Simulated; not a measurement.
**Pt: energy against strain**

Pt (fcc, Fm-3m, 15.667 Å³/atom at rest) under an equal strain ε in the (001) plane with the normal axis free, as in a coherent film. PBE in a plane-wave DFT program (PAW, default set), 420 eV, 28×28×28 Γ-centred mesh, Fermi-Dirac smearing 0.10 eV; ions are relaxed within the symmetry of each cell.

Here s stands for strain and y for E less E0.

```
strain (%)  E less E0 (meV/atom)
----------  --------------------
-1.50                       4.88
-1.00                       2.02
-0.50                       0.43
0.00                        0.00
0.50                        0.60
1.00                        2.11
1.50                        4.39
3.00                           ?
```

Fit y of the 7 rows that show it with a parabola. Least squares gives y = 0.001 - 0.0800·s + 2.0600·s². Residuals (row less fit): 0.124, -0.121, -0.126, -0.001, 0.124, 0.129, -0.126; standard error 0.153 (degrees of freedom: 4). Twice the quadratic coefficient over the volume, 2 × 2.0600 meV × 10⁴ × 0.1602 / 15.667 Å³, is twice the biaxial elastic modulus of this plane = 421 ± 14 GPa.

### Question
What does the fit predict for y at s = 3.00, and how far is the calculated value from it?

### Answer
y = 0.001 - 0.0800 × 3.0 + 2.0600 × 3.0² = 18.301 meV/atom. The calculation gives 14.58 meV/atom, 3.721 meV/atom below the prediction (25.5 % of the range of y in the table). The row lies outside the fitted rows, so this is an extrapolation. From the scatter of the fitted rows alone, a prediction at this place has a standard error of 0.585 meV/atom, so the miss is 6.4 times that.

One order more, fitted to all 13 runs of the series, follows each within 0.02, so the miss is the next term of a smooth law. In a metal these values are sensitive to mesh and smearing; energies are taken to zero smearing, stresses follow the free energy. Rows are the converged runs of the series near zero and its far end; series whose fitted rows scatter by over a few per cent of the range, as at a crossing or softening among them, aren't shown in this form. Most that stay on the fit to the last digits aren't either.
